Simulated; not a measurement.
Consider this model of amorphous Si$_{30}$C$_{12}$N$_{24}$.

```xyz
66
Lattice="9.1945 0.0000 0.0000 0.0000 9.1945 0.0000 0.0000 0.0000 9.1945" Properties=species:S:1:pos:R:3 pbc="T T T"
Si     5.5543     5.0322     8.1509
Si     0.4644     6.4726     4.5388
Si     1.7771     4.3059     6.0255
Si     1.0460     1.9709     1.4123
Si     6.6584     9.1474     5.1694
Si     5.6999     4.4633     3.1120
Si     9.1191     3.7221     3.7667
Si     0.4388     2.0050     6.7048
Si     3.1624     0.6016     0.7924
Si     7.6043     0.7566     1.1331
Si     3.0724     6.0639     6.5977
Si     3.5067     3.7727     0.7655
Si     2.6832     7.1666     4.5897
Si     4.8773     8.2612     9.0123
Si     8.2979     8.7782     7.4381
Si     7.7431     4.1625     5.9799
Si     7.4201     1.7347     3.9207
Si     4.9042     1.5359     2.0988
Si     3.0710     2.8537     3.6007
Si     5.7739     7.6121     2.6805
Si     7.7348     6.1867     0.5571
Si     4.0967     0.3507     4.8490
Si     8.2236     3.6094     8.9689
Si     3.6071     2.8455     6.8695
Si     0.4805     1.3407     4.3638
Si     6.7983     6.8072     6.9802
Si     3.2928     6.7623     2.2233
Si     0.4218     6.0667     7.7341
Si     2.1857     8.6833     7.2223
Si     1.1002     5.5566     1.6107
C      5.8643     0.7744     6.6300
C      0.0717     5.2649     5.9895
C      7.1985     3.6431     4.1341
C      0.1263     5.0916     0.1433
C      4.6756     1.4038     6.3038
C      0.7684     8.3591     1.6129
C      4.3296     8.0977     1.5329
C      8.5522     8.4810     1.6515
C      6.7137     0.6238     7.7509
C      6.2815     0.3542     9.0443
C      1.2741     2.6604     3.1076
C      7.5044     7.4247     1.9025
N      5.3938     8.4353     4.2736
N      8.6306     2.1955     0.7330
N      6.4622     5.1494     6.6338
N      6.5833     1.3131     2.4232
N      8.1784     7.1009     8.1586
N      6.7793     4.6825     0.1718
N      1.8455     2.9029     7.1376
N      2.7870     5.1718     1.4766
N      8.2417     3.0241     7.2607
N      2.5307     2.3755     0.6264
N      1.5211     0.3047     1.4044
N      7.6283     7.9516     5.9594
N      1.5003     7.2212     1.7099
N      4.5474     3.3552     2.2808
N      3.1901     3.5927     5.1463
N      1.8133     7.0159     7.4635
N      0.6332     0.3669     7.4184
N      3.8192     1.3135     3.4759
N      5.1160     5.9903     2.8910
N      5.4212     6.8523     8.0899
N      2.7464     8.7168     5.5213
N      3.4076     9.0992     8.3809
N      0.3810     5.2941     3.2267
N      4.2663     3.8795     8.3047
```

The numbers are results of PBE, scalar-relativistic without spin-orbit coupling (plane waves to 420 eV, PAW), not measurements.

It comes from a melt-quench run on a machine-learned potential (CHGNet), relaxed afterwards by DFT. N atoms were pushed apart under 1.9 Å during the dynamics, to hinder bonds among them. The hot cell started wider than the set density and was brought back towards it in steps. It is the lowest in DFT energy of 2 quenches. It is a model cell: composition and starting density were chosen by hand, and all elements were melted together. No dispersion term was used. Its density started from a set value of 2.83 and ended at 2.83 g/cm³. The quench (nominally 120 K/ps over its main leg) was far faster than any real one, so the model tends to hold more defects than a real film. One small periodic cell is one sample of the glass; other quenches scatter about these values. The volume was held where the preparation left it, at a PBE pressure of 0.0 GPa. Stress components on the final sampling reach 2.4 GPa. On a 2×2×2 Γ-centred mesh force components of up to 0.45 eV/Å stay, since the relaxation ran on the zone centre alone.

Cut-offs for bonds: Si-Si 2.60 Å, Si-C 2.19 Å, Si-N 2.22 Å, C-C 1.78 Å, C-N 1.76 Å, N-N 1.70 Å. Two cations that share two anions don't count as bonded, nor two that share one unless they lie closer than Si-Si 2.38 Å, Si-C 2.00 Å, C-C 1.63 Å.

Question: Give the coordination numbers, mean bond lengths and angles.

Answer: 
* **Mean coordination of Si**: 3.97 (3 with 3, 25 with 4, 2 with 5)
* **Mean coordination of C**: 3.42 (7 with 3, 5 with 4)
* **Mean coordination of N**: 3.08 (22 with 3, 2 with 4)
* **Mean Si-N bond**: 1.787 Å (spread 0.073 Å, 72 counted)
* **Mean Si-C bond**: 1.909 Å (spread 0.075 Å, 29 counted)
* **Mean Si-Si bond**: 2.371 Å (spread 0.081 Å, 9 counted)
* **Mean C-C bond**: 1.423 Å (spread 0.045 Å, 5 counted)
* **Bond angle at Si**: mean 107.8°, spread 16.7°
* **Bond angle at C**: mean 112.6°, spread 15.2°
* **Bond angle at N**: mean 115.1°, spread 16.0°

Question: Which atoms depart from the most common coordination of their element?

Answer: Si2 has 3 (N65 1.77 Å, C32 1.93 Å, Si13 2.33 Å); Si6 has 3 (N61 1.65 Å, N56 1.80 Å, C33 1.99 Å); Si9 has 5 (N64 1.77 Å, N53 1.78 Å, N52 1.89 Å, C37 2.19 Å, Si18 2.37 Å); Si11 has 3 (N58 1.80 Å, Si3 2.26 Å, Si13 2.32 Å); Si27 has 5 (C37 1.83 Å, N50 1.83 Å, N55 1.92 Å, N61 2.09 Å, Si13 2.48 Å); C32 has 4 (Si16 1.88 Å, Si2 1.93 Å, Si28 1.95 Å, Si3 1.96 Å); C33 has 4 (Si17 1.93 Å, Si7 1.96 Å, Si6 1.99 Å, Si16 1.99 Å); C34 has 4 (Si30 1.82 Å, Si23 1.88 Å, Si28 1.90 Å, Si21 1.97 Å); C37 has 4 (Si14 1.81 Å, Si27 1.83 Å, Si20 1.91 Å, Si9 2.19 Å); C41 has 4 (Si7 1.84 Å, Si4 1.84 Å, Si19 1.87 Å, Si25 1.99 Å); N47 has 4 (Si28 1.82 Å, Si15 1.83 Å, Si26 1.84 Å, Si21 1.89 Å); N56 has 4 (Si6 1.80 Å, Si18 1.86 Å, Si12 1.89 Å, Si19 2.04 Å).
